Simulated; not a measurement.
## Element substitutions in SiC

The reference is SiC in the wurtzite structure (space group P6_3mc, No. 186).

```yaml
crystal:
  lattice:
    - [3.07590, 0.00000, 0.00000]
    - [-1.53795, 2.66381, 0.00000]
    - [0.00000, 0.00000, 5.04769]
  atoms:
    - { symbol: Si, position: [0.66667, 0.33333, 0.00051] }
    - { symbol: Si, position: [0.33333, 0.66667, 0.50051] }
    - { symbol: C, position: [0.66667, 0.33333, 0.62469] }
    - { symbol: C, position: [0.33333, 0.66667, 0.12469] }
```

Each row replaces one element on all its sites; cell and atoms are relaxed.

Levels (PAW): PBEsol (420 eV, no spin-orbit coupling); r2SCAN (500 eV, scalar-relativistic without spin-orbit coupling).

Pressures by level, all at the geometries relaxed with PBEsol:

```json
[
 {"case": "base", "PBEsol": "0.0 GPa", "r2SCAN": "-0.1 GPa"},
 {"case": "C → Te", "PBEsol": "0.0 GPa", "r2SCAN": "1.4 GPa"},
 {"case": "Si → Pb", "PBEsol": "0.0 GPa", "r2SCAN": "1.6 GPa"},
 {"case": "Si → Mn", "PBEsol": "0.0 GPa", "r2SCAN": "11.9 GPa"}
]
```

The magnetic state is the one reached from the starting moments; the real material's order can differ, and small cells can't hold many antiferromagnetic ones. Single points use the geometry relaxed with PBEsol. Their cutoffs differ, which shifts pressures a little. Stability against distortions was not tested. As relaxed here, SiTe, PbC and MnC are hypothetical phases, not in the database extracts checked. Spin-polarised in the final run: PBEsol MnC and r2SCAN MnC, both ferromagnetic, with about 1.0 and 1.6 μB on each Mn; the other runs are not. SiTe (to P6_3/mmc) and MnC (to P6_3/mmc) changed shape or symmetry markedly on relaxing and may have left the parent's structure type.
